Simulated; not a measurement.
Here is the system:

```xyz
5
Lattice="3.9825 0.0000 0.0000 0.0000 3.9825 0.0000 0.0000 0.0000 4.0042" Properties=species:S:1:pos:R:3 pbc="T T T"
K      1.9913     1.9913     2.0021
Ta     0.0000     0.0000     0.0000
O      0.0000     1.9913     0.0000
O      1.9913     0.0000     0.0000
O      0.0000     0.0000     2.0021
```

All values below come from PBEsol with spin-orbit coupling, rigid bands (plane waves, PAW). Condition of this run: uniaxial stress zz = -2 GPa (compression positive) (the target of the relaxation). Geometry: cell and atoms relaxed with PBEsol, then loaded as said.

Question: What conductivity effective mass do dilute holes have at 300 K?

Answer: 2.2 (x), 2.2 (y), 1.84 (z) mₑ.

Question: What conductivity effective mass do dilute electrons have at 300 K?

Answer: 0.46 (x), 0.46 (y), 0.43 (z) mₑ.

Question: And the band gap?

Answer: 1.98 eV at this level; semilocal functionals usually fall short of the measured gap.

Rigid bands, one relaxation time for all states, no polarons.
